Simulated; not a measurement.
We compare the energy of diamond Ge on two lattices: A is relaxed with PBE, and B is held at a smaller volume. The value is E(A) − E(B), in meV per atom.

A: Ge (diamond, Fd-3m), 2 atoms in the cell, k-point mesh 12×12×12 on the run's own vectors.
```
CELL_PARAMETERS angstrom
      2.03697     2.03697    -2.88013
     -2.03697     2.03697     2.88013
      2.03697    -2.03697     2.88013
ATOMIC_POSITIONS crystal
  Ge 0.00000 0.50000 0.50000
  Ge 0.50000 0.25000 0.75000
```

B: Ge (diamond, Fd-3m), 2 atoms in the cell, strained: lattice held at the given values, k-point mesh 9×9×9 on the run's own vectors.
```yaml
crystal:
  lattice:
    - [4.01272, 0.00000, 0.00000]
    - [2.00636, 3.47512, 0.00000]
    - [2.00636, 1.15837, 3.27638]
  atoms:
    - { symbol: Ge, position: [0.50000, 0.50000, 0.50000] }
    - { symbol: Ge, position: [0.75000, 0.75000, 0.75000] }
```

All numbers come from an electronic-structure code, plane waves with PAW, the program's default PAW set, cutoff 420 eV, 500 eV for r2SCAN. The structures are at rest with PBE, within the held lattices; other levels are single points on them. HSE06 runs on coarser k-point meshes, mended by the PBE difference between the two meshes. Neutral cells; Fermi-Dirac smearing of at most 0.05 eV in the solids, energies taken to zero width. The lattices are those relaxed with PBE or held as stated, so at other levels the solids can be strained, which adds to the spread. A dispersion term (D3(BJ), or D4 for r2SCAN) was computed beside these levels and is taken off wherever the name lacks it. No zero-point or thermal terms. The state moves with the level: B is free of partly filled levels with HSE06 but metallic or partly filled with PBE.

Task: Give the value at the level HSE06.

Result: 11 meV/atom for A less B, so Ge (diamond, Fd-3m) (B) lies lower.

Task: List the value at the remaining levels and say how far they part.

Result: 
| Functional | value (meV/atom) | less HSE06 |
|---|---|---|
| PBE | -12 | -23 |
| r2SCAN | 8 | -3 |

The levels span 23 meV/atom, from PBE (-12) to HSE06 (11). They disagree on the sign.
